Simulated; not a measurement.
Structure of amorphous Si$_{30}$N$_{44}$Hf$_{3}$ (periodic cell): The frame is taken from the quench, at a set temperature of 300 K (mean kinetic temperature of the stretch 366 K), run with the CHGNet potential and a short-range wall. N atoms were pushed apart under 1.9 Å during the dynamics, to hinder bonds among them. The volume is set by the preparation, not predicted. It is a model cell: composition and starting density were chosen by hand, and all elements were melted together. The stretch lasted under a few ps.

```yaml
crystal:
  lattice:
    - [9.54683, 0.00000, 0.00000]
    - [0.00000, 9.54683, 0.00000]
    - [0.00000, 0.00000, 9.54683]
  atoms:
    - { symbol: Si, position: [0.33551, 0.42494, 0.78774] }
    - { symbol: Si, position: [0.40217, 0.83831, 0.38683] }
    - { symbol: Si, position: [0.08504, 0.48971, 0.31092] }
    - { symbol: Si, position: [0.79429, 0.05866, 0.48121] }
    - { symbol: Si, position: [0.11624, 0.53100, 0.63552] }
    - { symbol: Si, position: [0.60041, 0.08830, 0.23485] }
    - { symbol: Si, position: [0.63244, 0.50263, 0.62610] }
    - { symbol: Si, position: [0.36534, 0.17826, 0.01803] }
    - { symbol: Si, position: [0.28045, 0.28781, 0.51069] }
    - { symbol: Si, position: [0.12994, 0.81434, 0.69676] }
    - { symbol: Si, position: [0.78578, 0.23186, 0.00119] }
    - { symbol: Si, position: [0.79160, 0.52728, 0.34543] }
    - { symbol: Si, position: [0.35363, 0.88565, 0.14406] }
    - { symbol: Si, position: [0.06687, 0.23072, 0.04994] }
    - { symbol: Si, position: [0.18280, 0.99247, 0.88286] }
    - { symbol: Si, position: [0.33868, 0.32332, 0.23243] }
    - { symbol: Si, position: [0.89058, 0.01682, 0.19265] }
    - { symbol: Si, position: [0.70956, 0.98162, 0.77865] }
    - { symbol: Si, position: [0.50791, 0.51650, 0.33883] }
    - { symbol: Si, position: [0.53878, 0.24844, 0.49691] }
    - { symbol: Si, position: [0.58898, 0.46963, 0.05303] }
    - { symbol: Si, position: [0.40106, 0.00671, 0.66081] }
    - { symbol: Si, position: [0.28406, 0.58127, 0.06690] }
    - { symbol: Si, position: [0.94455, 0.79506, 0.97331] }
    - { symbol: Si, position: [0.57303, 0.22969, 0.80175] }
    - { symbol: Si, position: [0.75773, 0.66618, 0.84736] }
    - { symbol: Si, position: [0.02670, 0.48604, 0.91806] }
    - { symbol: Si, position: [0.99241, 0.24315, 0.36142] }
    - { symbol: Si, position: [0.82678, 0.76688, 0.56050] }
    - { symbol: Si, position: [0.40194, 0.68053, 0.60023] }
    - { symbol: N, position: [0.65459, 0.14169, 0.39800] }
    - { symbol: N, position: [0.74716, 0.93320, 0.60477] }
    - { symbol: N, position: [0.31451, 0.00808, 0.00800] }
    - { symbol: N, position: [0.93825, 0.85095, 0.13809] }
    - { symbol: N, position: [0.08720, 0.15138, 0.89064] }
    - { symbol: N, position: [0.90312, 0.62066, 0.94278] }
    - { symbol: N, position: [0.51758, 0.91088, 0.25087] }
    - { symbol: N, position: [0.10834, 0.58299, 0.45979] }
    - { symbol: N, position: [0.73496, 0.09461, 0.11459] }
    - { symbol: N, position: [0.93148, 0.17703, 0.52192] }
    - { symbol: N, position: [0.01479, 0.13915, 0.20671] }
    - { symbol: N, position: [0.17453, 0.32262, 0.36521] }
    - { symbol: N, position: [0.98197, 0.45112, 0.73171] }
    - { symbol: N, position: [0.91977, 0.40885, 0.32206] }
    - { symbol: N, position: [0.38517, 0.15132, 0.54213] }
    - { symbol: N, position: [0.99877, 0.81721, 0.58293] }
    - { symbol: N, position: [0.08144, 0.84554, 0.87892] }
    - { symbol: N, position: [0.43751, 0.85548, 0.56551] }
    - { symbol: N, position: [0.39274, 0.73187, 0.05603] }
    - { symbol: N, position: [0.41313, 0.28068, 0.86125] }
    - { symbol: N, position: [0.23573, 0.26967, 0.09069] }
    - { symbol: N, position: [0.77313, 0.84250, 0.89773] }
    - { symbol: N, position: [0.42471, 0.47064, 0.15926] }
    - { symbol: N, position: [0.25126, 0.86881, 0.30725] }
    - { symbol: N, position: [0.23121, 0.38677, 0.64353] }
    - { symbol: N, position: [0.64409, 0.33289, 0.96156] }
    - { symbol: N, position: [0.62942, 0.31278, 0.64832] }
    - { symbol: N, position: [0.77748, 0.15167, 0.82155] }
    - { symbol: N, position: [0.21659, 0.49930, 0.91467] }
    - { symbol: N, position: [0.67209, 0.56683, 0.20423] }
    - { symbol: N, position: [0.94151, 0.34405, 0.99741] }
    - { symbol: N, position: [0.23641, 0.96662, 0.71935] }
    - { symbol: N, position: [0.14599, 0.58419, 0.18347] }
    - { symbol: N, position: [0.87139, 0.95896, 0.35939] }
    - { symbol: N, position: [0.74697, 0.63718, 0.67465] }
    - { symbol: N, position: [0.46209, 0.53713, 0.68802] }
    - { symbol: N, position: [0.61559, 0.60470, 0.93999] }
    - { symbol: N, position: [0.43033, 0.35926, 0.40323] }
    - { symbol: N, position: [0.42422, 0.65986, 0.41573] }
    - { symbol: N, position: [0.84033, 0.68485, 0.40322] }
    - { symbol: N, position: [0.23070, 0.67127, 0.67710] }
    - { symbol: N, position: [0.53955, 0.04356, 0.77857] }
    - { symbol: N, position: [0.65506, 0.47521, 0.44712] }
    - { symbol: N, position: [0.45678, 0.17646, 0.18204] }
    - { symbol: Hf, position: [0.61388, 0.76054, 0.09074] }
    - { symbol: Hf, position: [0.97221, 0.23170, 0.73232] }
    - { symbol: Hf, position: [0.02666, 0.79149, 0.34675] }
```

These are PBE, scalar-relativistic without spin-orbit coupling (plane waves to 420 eV, PAW) values and carry that method's errors. Sampling: the zone centre alone; Fermi-Dirac width 0.02 eV; no spin polarisation.

Q: What static pressure (without the ions' kinetic part) does the frame have on this sampling and cutoff?

A: 2.07 GPa

Q: Give the forces on the atoms.

A: 
```csv
atom,Fx,Fy,Fz
Si1,-0.04,0.98,-0.40
Si2,1.48,-1.11,1.20
Si3,0.58,0.22,3.86
Si4,0.92,-0.98,-0.06
Si5,-0.05,0.94,-3.87
Si6,-1.46,-0.60,0.86
Si7,-0.15,-1.83,-0.60
Si8,0.81,0.32,0.18
Si9,0.27,2.04,-1.79
Si10,-0.11,1.18,0.70
Si11,-1.15,0.34,-2.45
Si12,-1.55,1.18,0.23
Si13,-2.24,0.78,0.58
Si14,2.32,-1.45,1.52
Si15,-0.74,0.97,1.21
Si16,0.11,-3.04,0.34
Si17,-1.10,-2.60,0.91
Si18,1.32,-0.28,-0.49
Si19,0.91,1.95,0.56
Si20,2.46,-0.33,-0.20
Si21,0.82,1.62,1.21
Si22,-0.41,-0.54,-0.98
Si23,0.01,0.49,1.51
Si24,-0.43,-0.07,0.37
Si25,3.13,0.06,0.72
Si26,-1.05,-1.38,0.80
Si27,-1.68,0.96,-2.05
Si28,0.53,0.46,-0.18
Si29,0.58,0.10,0.39
Si30,-2.72,-0.48,-0.62
N31,-0.89,0.86,0.91
N32,-0.32,0.06,1.27
N33,-0.16,-1.34,0.09
N34,0.19,0.51,-0.43
N35,1.37,-2.70,0.34
N36,2.13,0.29,0.24
N37,0.46,0.03,-1.48
N38,-0.79,-0.18,-0.50
N39,1.82,-0.22,0.14
N40,0.78,0.64,-0.40
N41,0.11,2.13,-0.84
N42,-0.71,-1.69,-0.65
N43,1.26,-0.10,1.62
N44,0.90,-1.23,-1.08
N45,1.04,-1.66,1.45
N46,-0.09,0.06,0.05
N47,0.31,-0.28,-0.64
N48,0.29,1.67,0.56
N49,-0.22,0.20,0.94
N50,-1.97,-0.64,0.80
N51,-1.19,1.69,1.03
N52,-1.85,1.06,-0.51
N53,-0.46,0.46,-0.83
N54,-0.60,0.90,-2.37
N55,-0.29,-1.10,1.08
N56,1.10,-1.93,0.19
N57,-1.39,-0.15,0.19
N58,0.79,-0.43,1.29
N59,0.11,0.43,0.48
N60,-1.66,-0.89,-0.88
N61,-1.08,-0.78,0.92
N62,0.88,0.46,-1.24
N63,0.42,0.67,-2.59
N64,-0.42,0.64,-0.47
N65,-0.48,0.17,-0.70
N66,1.12,-0.24,0.66
N67,-0.50,0.96,-0.21
N68,-1.52,-0.05,-0.63
N69,0.94,-1.62,-0.53
N70,-0.45,0.21,-0.34
N71,0.59,0.13,0.43
N72,-0.82,0.67,-0.05
N73,-0.52,0.20,0.62
N74,-0.60,1.86,-1.25
Hf75,1.26,-0.57,-0.16
Hf76,-1.61,1.57,-0.70
Hf77,1.41,-0.68,0.74
```
(forces in eV/Å)
